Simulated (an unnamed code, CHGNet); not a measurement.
For WO₃ (P4/nmm, No. 129; high-temperature phase), the machine-learned potential CHGNet 0.3.0 (trained on PBE and PBE+U data) gives:

equilibrium lattice constant a: 5.446 Å
c axis length: 3.903 Å

Problem. What does PBEsol (unnamed code, PAW) give for the same quantities?

Solution. 
- lattice constant a: 5.315 Å (falls by 2.4 %)
- lattice parameter c: 3.933 Å (goes up by 0.8 %)

Changes are worked out from the printed values.

Unless a cell is named, each level is at its own relaxed cell (CHGNet 0.3.0 14.47, PBEsol 13.89 Å³/atom).

Levels without +SOC leave out spin–orbit coupling, which shifts energies and cells of such heavy elements.

The unnamed code's density-functional and Hartree–Fock values are scalar-relativistic unless marked +SOC, with PAW data made under PBE.
